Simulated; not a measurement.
## BeSe: response to strain

Base system: BeSe in the zinc blende structure (space group F-43m, No. 216; a = 5.178 Å). Axes: x, y, z lie along the cube axes.

Strains are applied to the cell and any free atomic positions relax; under biaxial strain the out-of-plane vector relaxes too; under stress the whole cell relaxes.

Levels (PAW): PBE (420 eV, scalar-relativistic without spin-orbit coupling); r2SCAN (500 eV, spin-orbit coupling left out).

The base cell above is that of PBE; each level relaxes its own structures.

| case | smallest direct gap, PBE | smallest direct gap, r2SCAN |
|---|---|---|
| biaxial strain −1.86 %, plane normal [110], relaxed out of plane | 4.26 eV | 5.03 eV |
| isotropic strain −4.88 % | 4.96 eV | 5.52 eV |
| isotropic strain −1.56 % | 4.57 eV | 5.42 eV |
| isotropic strain +4.89 % | 3.25 eV | 3.97 eV |
| uniaxial strain ε_zz = −0.55 % | 4.24 eV | 5.06 eV |
| tensor shear ε_yz = −1.26 % | 4.08 eV | 4.86 eV |
| tensor shear ε_yz = −0.77 % | 4.15 eV | 4.95 eV |
| strain tensor (xx, yy, zz, yz, xz, xy) = (−0.44, +0.03, −0.36, −0.31, −0.26, +0.06) % | 4.24 eV | 5.06 eV |
| uniaxial stress, 1 GPa compression along x | 4.21 eV | 5.02 eV |
| tensor shear ε_yz = +1.03 % | 4.11 eV | 4.90 eV |
| strain tensor (xx, yy, zz, yz, xz, xy) = (−1.54, +0.01, −0.78, −0.12, +1.87, −0.04) % | 4.07 eV | 4.82 eV |
| strain tensor (xx, yy, zz, yz, xz, xy) = (−1.10, −0.21, +0.13, +0.10, +0.70, −1.14) % | 4.12 eV | 4.90 eV |

PBE lies below r2SCAN in every row, by 0.55 eV to 0.84 eV. They disagree on the order of uniaxial strain ε_zz = −0.55 % and biaxial strain −1.86 %, plane normal [110], relaxed out of plane.

Beyond what the load breaks, stability against distortions was not tested.
